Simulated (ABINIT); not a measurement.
Worked example: self-consistent single point of a defect of In (1 atoms in the cell) in ABINIT.

Method: PBE, norm-conserving pseudopotentials (PseudoDojo nc-sr-05 PBE standard) (plane waves; ABINIT).

The change in words: 2 x 1 x 1 supercell, one In atom taken out, nothing relaxed; ngkpt: 7 7 7 → 4 7 7. Reference geometry:
```
In
1.0
   -1.62987     1.62987     2.48243
    1.62987    -1.62987     2.48243
    1.62987     1.62987    -2.48243
In
1
Direct
  0.00000   0.00000   0.00000
```

Reference input (self-consistent single point, DFT, PBE, plane waves, norm-conserving pseudopotentials (PseudoDojo nc-sr-05 PBE standard)): pseudos = [In.upf]; ecut = 70 Ry; occopt = 3; tsmear = 0.1 eV; ngkpt = 7 7 7; nshiftk = 1; shiftk = 0 0 0; potentials = PseudoDojo nc-sr-05 PBE standard; nband = 12; kptopt = 1; nstep = 60; tolvrs = 1e-11. This run's input differs from it in these lines:

```diff
@@ -5,3 +5,3 @@
 rprim
-        -3.0800173674    3.0800173674    4.6911033749
+        -6.1600347347    6.1600347347    9.3822067498
          3.0800173674   -3.0800173674    4.6911033749
@@ -12,3 +12,3 @@
 typat 1
-xred    0.0000000000    0.0000000000    0.0000000000
+xred    0.5000000000    0.0000000000    0.0000000000
 ecut 70 Ry
@@ -18,5 +18,6 @@
 kptopt 1
-ngkpt 7 7 7
+ngkpt 4 7 7
 nshiftk 1
 shiftk 0 0 0
+chksymbreak 0
 nstep 60
```

Output (repeated stretches shortened):

```
--- !BeginCycle
solver: {iscf: 7, nstep: 60, nline: 4, wfoptalg: 0, }
tolerances: {tolvrs: 1.00E-11, }
...

     iter   Etot(hartree)      deltaE(h)  residm     vres2
 ETOT  1  -66.039326323934    -6.604E+01 7.970E-01 8.324E+00
 ETOT  2  -66.435979895520    -3.967E-01 6.801E-02 1.111E+01
 ETOT  3  -66.436710884908    -7.310E-04 2.285E-02 2.866E+00
 ETOT  4  -66.436847342182    -1.365E-04 6.775E-03 2.703E-01
 ETOT  5  -66.436862862478    -1.552E-05 3.697E-03 1.778E-02
   [... 3 lines left out ...]
 ETOT  9  -66.436863508629    -3.931E-11 3.630E-04 4.090E-08
 ETOT 10  -66.436863508630    -1.037E-12 5.144E-04 3.769E-09
 ETOT 11  -66.436863508630     8.527E-14 1.643E-04 8.510E-11
 ETOT 12  -66.436863508632    -1.876E-12 1.444E-04 3.930E-12
 At SCF step   12       vres2   =  3.93E-12 < tolvrs=  1.00E-11 =>converged.

 Cartesian components of stress tensor (hartree/bohr^3)
  sigma(1 1)=  7.38304013E-05  sigma(3 2)= -2.47268421E-05
  sigma(2 2)=  4.30874191E-05  sigma(3 1)= -1.42368756E-14
  sigma(3 3)=  5.95761311E-05  sigma(2 1)= -2.16842603E-14

 ----iterations are completed or convergence reached----

 reduced coordinates (array xred) for    1 atoms
       0.500000000000      0.000000000000      0.000000000000
 cartesian forces (eV/Angstrom) at end:
    1     -0.00000000000000     0.00000000000000     0.00000000000000
 frms,max,avg= 0.0000000E+00 0.0000000E+00   0.000E+00  0.000E+00  0.000E+00 e/A
 length scales=  1.000000000000  1.000000000000  1.000000000000 bohr
              =  0.529177208590  0.529177208590  0.529177208590 angstroms
   [... lines left out ...]
 Fermi (or HOMO) energy (eV) =   1.54806   Average Vxc (eV)=  -7.03986
   [... lines left out ...]
total_energy        : -6.64368635086318E+01
total_energy_eV     : -1.80783899538781E+03
band_energy         : -5.02455068047727E+00
...

-Cartesian components of stress tensor (GPa)         [Pressure= -1.7309E+00 GPa]
- sigma(1 1)=  2.17216503E+00  sigma(3 2)= -7.27488688E-01
- sigma(2 2)=  1.26767542E+00  sigma(3 1)= -4.18863270E-10
- sigma(3 3)=  1.75279000E+00  sigma(2 1)= -6.37972856E-10

 Calculation completed.
```

The run converged in 12 iterations. Against the reference run the free energy rises by 416 meV/atom. With one of the supercell's two atoms gone, half of all sites are empty, so this is far from an isolated vacancy, and the rise is no converged vacancy formation energy.

The starting cell has typed, rounded lattice constants, without a prior relaxation at this level. Its lattice was rescaled by up to half a per cent.

Cost on one core of a shared machine: roughly 4 min.
